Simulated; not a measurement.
The reference is Cs in the bcc (W type) structure (space group Im-3m, No. 229; a = 6.011 Å).

Perturbation: every Cs is replaced by Ca, then cell and atoms are relaxed.

Levels (PAW): PBEsol (420 eV, without spin-orbit coupling); r2SCAN (500 eV, no spin-orbit coupling).

The geometry is relaxed with PBEsol.

```
Property          Result
---------------  -------
PBEsol pressure  0.0 GPa
```

Question: How does going to r2SCAN change the pressure?

Answer: The pressure goes from zero to 1.3 GPa.

Single points use the geometry relaxed with PBEsol. Their cutoffs differ, which shifts pressures a little. Stability against distortions was not tested. The final runs are not spin-polarised. This is not the structure that Ca has at room temperature and ambient pressure.
